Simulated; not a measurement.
Consider a (001) superlattice of 6 double layers of GaAs and 6 of InAs (both in the zinc blende type), in-plane lattice that of InAs strained by -1 %; the cell holds Ga6As12In6.

Values marked by level come from PBE (plane waves to 420 eV, PAW); r2SCAN (plane waves to 500 eV, PAW). Geometries and values that name no level are of the first. Spin–orbit coupling is left out; PBE gaps are too small against experiment. Its k-point mesh 7×7×1, Fermi–Dirac width 0.01 eV.

Question: Predict its period and gap.

Answer: 
```
Item                                                                                     Value
-----------------------------------------------------------------------  ---------------------
period                                                                                 34.94 Å
in-plane lattice vector                                                                4.334 Å
strain of bulk GaAs held on this lattice, in plane and along the normal  +6.67 %, then -5.91 %
strain of bulk InAs held on this lattice, in plane and along the normal  -0.94 %, then +0.94 %
PBE gap of the superlattice over the mesh and listed points off it                     0.12 eV
r2SCAN gap of the superlattice over the mesh and listed points off it                  0.13 eV
```
